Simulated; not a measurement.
A structure of (Al,Ga)N alloy cell AlGa7N8 (wurtzite start) off equilibrium:

```yaml
crystal:
  lattice:
    - [6.41075, 0.00000, 0.00000]
    - [0.00000, 5.55115, -0.00010]
    - [0.00000, -0.00009, 5.19524]
  atoms:
    - { symbol: Ga, position: [0.99800, 0.33396, 0.99861] }
    - { symbol: Ga, position: [0.50200, 0.33396, 0.99861] }
    - { symbol: Ga, position: [0.25000, 0.83192, 0.99860] }
    - { symbol: Al, position: [0.75000, 0.83331, 0.99926] }
    - { symbol: Ga, position: [0.25000, 0.16740, 0.49949] }
    - { symbol: Ga, position: [0.75000, 0.16410, 0.50042] }
    - { symbol: Ga, position: [0.50186, 0.66772, 0.50019] }
    - { symbol: Ga, position: [0.99814, 0.66772, 0.50019] }
    - { symbol: N, position: [0.99939, 0.33357, 0.37730] }
    - { symbol: N, position: [0.50061, 0.33357, 0.37730] }
    - { symbol: N, position: [0.25000, 0.83278, 0.37746] }
    - { symbol: N, position: [0.75000, 0.83338, 0.36649] }
    - { symbol: N, position: [0.25000, 0.16816, 0.87735] }
    - { symbol: N, position: [0.75000, 0.15731, 0.87881] }
    - { symbol: N, position: [0.50681, 0.67056, 0.87896] }
    - { symbol: N, position: [0.99319, 0.67056, 0.87896] }
```

All values below come from PBE (plane waves to 420 eV, PAW). Spin–orbit coupling is left out. Its k-point mesh 3×4×4, Fermi–Dirac width 0.01 eV.

### Question
What forces act on the atoms (eV/Å, in the order given), and what is the pressure?

### Answer
```json
[
 {"atom": "Ga1", "Fx": "0.026", "Fy": "-0.049", "Fz": "0.033"},
 {"atom": "Ga2", "Fx": "-0.026", "Fy": "-0.049", "Fz": "0.033"},
 {"atom": "Ga3", "Fx": "0.000", "Fy": "0.076", "Fz": "0.023"},
 {"atom": "Al4", "Fx": "0.000", "Fy": "0.018", "Fz": "0.007"},
 {"atom": "Ga5", "Fx": "0.000", "Fy": "-0.011", "Fz": "-0.053"},
 {"atom": "Ga6", "Fx": "0.000", "Fy": "0.035", "Fz": "-0.098"},
 {"atom": "Ga7", "Fx": "-0.036", "Fy": "-0.021", "Fz": "-0.095"},
 {"atom": "Ga8", "Fx": "0.036", "Fy": "-0.021", "Fz": "-0.095"},
 {"atom": "N9", "Fx": "-0.019", "Fy": "0.016", "Fz": "0.039"},
 {"atom": "N10", "Fx": "0.019", "Fy": "0.016", "Fz": "0.039"},
 {"atom": "N11", "Fx": "0.000", "Fy": "-0.012", "Fz": "0.046"},
 {"atom": "N12", "Fx": "0.000", "Fy": "-0.009", "Fz": "-0.061"},
 {"atom": "N13", "Fx": "0.000", "Fy": "-0.007", "Fz": "0.015"},
 {"atom": "N14", "Fx": "0.000", "Fy": "-0.012", "Fz": "0.050"},
 {"atom": "N15", "Fx": "-0.017", "Fy": "0.016", "Fz": "0.057"},
 {"atom": "N16", "Fx": "0.017", "Fy": "0.016", "Fz": "0.057"}
]
```

Pressure: 0.90 GPa.
